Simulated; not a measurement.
For WP2 (C2/m, No. 12, 6 atoms in the cell; start mp-11329), PBEsol (PAW) gives:

* **bulk modulus**: 204 GPa
* **cohesive energy**: 6.14 eV/atom

Task: What does r²SCAN (PAW) give for the same quantities?

Result: 
- bulk modulus: 196 GPa (decreases by 3.9 %)
- cohesive energy: 5.30 eV/atom (shrinks by 0.84 eV/atom)

Changes are worked out from the printed values.

Unless a cell is named, each level is at its own relaxed cell (PBEsol 14.42, r²SCAN 14.71 Å³/atom).

Levels without +SOC leave out spin–orbit coupling, which shifts energies and cells of such heavy elements.

Caveats: the bulk modulus is −V dP/dV from two relaxed cells at ±2 % in volume (PBEsol, r²SCAN); the relaxation could not lower the start's symmetry, so the cell can be a saddle point above a distorted one (PBEsol, r²SCAN). The program's density-functional and Hartree–Fock values are scalar-relativistic unless marked +SOC, with PAW data made under PBE.

A start named mp-… is a Materials Project structure, which need not be a measured phase.

The program is an electronic-structure code.
